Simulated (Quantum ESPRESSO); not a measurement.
# Several settings converged on GaSb (R3m, 2 atoms in the cell)

```xyz
2
Lattice="0.0000 3.0652 3.0652 3.0652 0.0000 3.0652 3.0652 3.0652 0.0000" Properties=species:S:1:pos:R:3 pbc="T T T"
Ga     0.0289     0.0289     0.0289
Sb     1.5326     1.5326     1.5326
```

Base method: PBEsol, GBRV 1.5 ultrasoft (PBESOL) pseudopotentials (plane waves; Quantum ESPRESSO).

Base settings: ecutwfc = 50 Ry; ecutrho = 250 Ry; occupations = smearing; smearing = fd; degauss = 0.00147 Ry; potentials = {Ga: ga_pbesol_v1.4.uspp.F.UPF, Sb: sb_pbesol_v1.4.uspp.F.UPF}; K_POINTS = automatic 4 4 4 0 0 0; conv_thr = 1e-10 Ry.

The count of work is k-points × plane waves × bands × iterations; it is no time. Core times come from one kind of shared machine, to one figure; runs under 30 s give none.

**The k-point mesh**

The second cell is the first with its lattice scaled by 0.98.

Only quantities that move along the ladder and can be compared are tabulated.

```tsv
K_POINTS	free energy less the last step's (meV/atom)	energy of the compressed cell less the first (meV/atom)	pressure (GPa)	largest difference of a force vector from the last step's (eV/Å)	count of work / last	core time / last (rough)
automatic 2 2 2 0 0 0	1191.97	89.04	8.81	0.365	0.020	–
automatic 4 4 4 0 0 0	99.66	18.12	0.18	0.038	0.052	–
automatic 5 5 5 0 0 0	37.99	14.67	-0.30	0.018	0.088	–
automatic 7 7 7 0 0 0	7.42	13.34	-0.51	0.006	0.19	0.2
automatic 9 9 9 0 0 0	1.81	13.26	-0.55	0.002	0.37	0.4
automatic 11 11 11 0 0 0	0.42	13.30	-0.56	0.001	0.63	0.7
automatic 13 13 13 0 0 0	0.00	13.32	-0.56	0.000	1.0	1
```

Coarsest K_POINTS that holds the energy of the compressed cell less the first within 1 meV/atom of the last step, with all finer ones: automatic 7 7 7 0 0 0, at 0.19 of the last step's count of work and about 0.2 of the last step's time; the step before is off by 1.4 meV/atom.

Coarsest K_POINTS that holds the free energy within 2 meV/atom of the last step, with all finer ones: automatic 9 9 9 0 0 0, at 0.37 of the last step's count of work and about 0.4 of the last step's time; the step before is off by 7.4 meV/atom.

Coarsest K_POINTS that holds the pressure within 1 GPa of the last step, with all finer ones: automatic 4 4 4 0 0 0, at 0.052 of the last step's count of work; the step before is off by 9.4 GPa.

The energy difference between the two cells stays within 1 meV/atom of the last step's from automatic 7 7 7 0 0 0 on, the total only from automatic 11 11 11 0 0 0 on: much of the error is common to both cells and cancels.

**The k-point mesh at a smearing width of 0.3 eV**

In this ladder: degauss = 0.02205 Ry.

Only quantities that move along the ladder and can be compared are tabulated.

```csv
K_POINTS,free energy less the last step's (meV/atom),pressure (GPa),largest difference of a force vector from the last step's (eV/Å),count of work / last
automatic 3 3 3 0 0 0,262.32,1.79,0.048,0.019
automatic 5 5 5 0 0 0,26.93,-0.03,0.015,0.055
automatic 10 10 10 0 0 0,0.16,-0.34,0.001,0.34
automatic 15 15 15 0 0 0,0.00,-0.35,0.000,1.0
```

Coarsest K_POINTS that holds the free energy within 2 meV/atom of the last step, with all finer ones: automatic 10 10 10 0 0 0, at 0.34 of the last step's count of work; the step before is off by 27 meV/atom.

Coarsest K_POINTS that holds the forces within 0.005 eV/Å of the last step, with all finer ones: automatic 10 10 10 0 0 0, at 0.34 of the last step's count of work; the step before is off by 0.015 eV/Å.

Coarsest K_POINTS that holds the pressure within 1 GPa of the last step, with all finer ones: automatic 5 5 5 0 0 0, at 0.055 of the last step's count of work; the step before is off by 2.1 GPa.

**The mesh under tetrahedron occupations**

In this ladder: occupations = tetrahedra_opt; smearing = default; degauss = default.

Only quantities that move along the ladder and can be compared are tabulated.

| K_POINTS | free energy less the last step's (meV/atom) | pressure (GPa) | largest difference of a force vector from the last step's (eV/Å) | count of work / last |
|---|---|---|---|---|
| automatic 4 4 4 0 0 0 | 100.28 | 0.18 | 0.038 | 0.028 |
| automatic 5 5 5 0 0 0 | 38.41 | -0.29 | 0.019 | 0.039 |
| automatic 6 6 6 0 0 0 | 16.46 | -0.45 | 0.010 | 0.065 |
| automatic 9 9 9 0 0 0 | 2.05 | -0.56 | 0.002 | 0.17 |
| automatic 14 14 14 0 0 0 | 0.11 | -0.56 | 0.000 | 0.59 |
| automatic 17 17 17 0 0 0 | 0.00 | -0.56 | 0.000 | 1.0 |

Coarsest K_POINTS that holds the pressure within 0.1 GPa of the last step, with all finer ones: automatic 9 9 9 0 0 0, at 0.17 of the last step's count of work; the step before is off by 0.11 GPa.

Coarsest K_POINTS that holds the free energy within 0.5 meV/atom of the last step, with all finer ones: automatic 14 14 14 0 0 0; the step before is off by 2.1 meV/atom.

Coarsest K_POINTS that holds the forces within 0.005 eV/Å of the last step, with all finer ones: automatic 9 9 9 0 0 0, at 0.17 of the last step's count of work; the step before is off by 0.010 eV/Å.

On the base run: the starting cell has typed, rounded lattice constants, without a prior relaxation at this level. Its lattice was rescaled by up to half a per cent. One atom was moved a little off its site on purpose. The run gives no clean gap (levels at the Fermi energy touch, overlap or are partly filled at this smearing), which alone does not show that the compound is a metal. Without a gap this mesh is coarse (it stands for a supercell whose shortest vector is 17 Å).
